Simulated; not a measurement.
## ZrO2, pressure series

Take ZrO2 (space group Pca2_1, No. 29; a = 5.324 Å, b = 5.098 Å, c = 5.128 Å) as the base.

Cell and atoms are relaxed at each pressure.

Computed with PBE/PAW, spin-orbit coupling left out.

```csv
pressure (GPa),volume per atom (Å³/atom)
-2,11.734
-1,11.664
0,11.599
3,?
7,11.204
30,10.042
```

**Question.** Fit the third-order Birch–Murnaghan form P(V) = (3B₀/2)[(V₀/V)^(7/3) − (V₀/V)^(5/3)]·[1 + (3/4)(B₀′ − 4)((V₀/V)^(2/3) − 1)] (squares taken in P) to the rows shown and predict the withheld row.

**Answer.** Least squares on the printed values gives V₀ = 11.606 Å³/atom, B₀ = 193 GPa, B₀′ = 1.4; this predicts 11.429 Å³/atom, and the run gives 11.419 Å³/atom, 0.010 lower. The low B₀′ comes from the 30 GPa row and is not a property of the phase near zero pressure, where the rows show it stiffening quickly under load. Between 7 and 30 GPa the c axis shrinks from 5.066 to 4.743 Å, far more than a or b, so the structure changes markedly within its space group and one smooth equation of state describes the whole range poorly.

Load acts through the strain it causes; cell and atoms are relaxed under it. Stability against distortions was not tested. No other phases were tried under pressure. This is not the structure that ZrO2 has at room temperature and ambient pressure.
